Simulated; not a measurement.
System: L1₀ (CuAu-type) FePt. Method: PBE (plane waves, PAW).

Settings: plane-wave cutoff 520 eV, 24×24×18 k mesh (along the axes of the cell as run), Fermi–Dirac smearing of 0.052 eV (set automatically), spin-polarised with parallel moments, scalar-relativistic PAW data made under PBE.

Computed at the level's own relaxed cell.

Hill averages of the elastic tensor: K = 201.1 GPa, G = 92.7 GPa. Volume 14.023 Å³/atom, mean atomic mass 125.465 u.

Problem. Work out the density, the sound velocities of a polycrystal and the elastic Debye temperature, and Pugh's ratio at this level.

Solution. ρ = 1.66054 × 125.465/14.023 = 14.857 g/cm³. v_l = √[(K + 4G/3)/ρ] = 4.675 km/s and v_t = √(G/ρ) = 2.498 km/s. The mean follows from 3/v_m³ = 1/v_l³ + 2/v_t³: v_m = 2.790 km/s. Θ_D = (ħ/k_B) v_m (6π²/V)^(1/3) = 76.38 K Å s/km × 2.790 × 1.6164 Å⁻¹ = 344 K, counting all atoms of the cell. K/G = 2.17, to be set beside Pugh's rough bound of 1.75 between brittle and ductile metals.
